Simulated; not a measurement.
# W with two functionals, biaxial strain −2.72 %, plane normal [111], relaxed out of plane

Take W in the bcc (W type) structure (space group Im-3m, No. 229; a = 3.184 Å; relaxed with 0.1 eV smearing) as the base. Axes: x, y, z lie along the cube axes.

(Cell as relaxed with PBE.)

Levels (PAW, earlier PAW set): PBE (420 eV, spin-orbit coupling left out); r2SCAN (500 eV, no spin-orbit coupling).

Each level relaxes its own structure.

```json
[
 {"base": "volume per atom", "PBE": "16.14 Å³", "r2SCAN": "15.92 Å³"},
 {"base": "lattice parameter a", "PBE": "3.184 Å", "r2SCAN": "3.169 Å"},
 {"base": "band gap", "PBE": "zero", "r2SCAN": "zero"}
]
```

It is then changed as follows: compressive biaxial strain of 2.72 % in the plane normal to [111], as in epitaxy on a mismatched substrate; the out-of-plane cell vector and the atoms relax.

```json
[
 {"quantity": "volume per atom", "PBE": "15.67 Å³", "r2SCAN": "?"},
 {"quantity": "energy relative to the base (free energy F)", "PBE": "+41 meV/atom", "r2SCAN": "?"},
 {"quantity": "mean in-plane stress (compression positive)", "PBE": "+15.2 GPa", "r2SCAN": "?"}
]
```

### Question
Predict the r2SCAN column.

### Answer

- volume per atom, r2SCAN: 15.46 Å³
- energy relative to the base (free energy F), r2SCAN: +42 meV/atom
- mean in-plane stress (compression positive), r2SCAN: +16.0 GPa

PBE's volume per atom lies 0.216 Å³ above r2SCAN's (1.4 %); PBE's energy relative to the base lies 1.7 meV/atom below r2SCAN's; PBE's in-plane stress lies 0.8 GPa below r2SCAN's. Neither level is exact; r2SCAN is the comparison here, not a measurement.

No phonon test of stability was made. The final runs are not spin-polarised.
